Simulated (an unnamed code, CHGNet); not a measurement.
For BaS₃ (P-42₁m, No. 113), the machine-learned potential CHGNet-r²SCAN (trained on r²SCAN data) gives:

- lattice parameter a: 7.002 Å
- lattice parameter c: 4.256 Å

Q: What does HSE06 (PAW; the unnamed code) give for the same quantities?

A: 
- lattice constant a: 6.912 Å (falls by 1.3 %)
- lattice parameter c: 4.209 Å (drops by 1.1 %)

Changes are worked out from the printed values.

Unless a cell is named, each level is at its own relaxed cell (CHGNet-r²SCAN 26.08, HSE06 25.14 Å³/atom).

The unnamed code's density-functional and Hartree–Fock values are scalar-relativistic unless marked +SOC, with PAW data made under PBE.
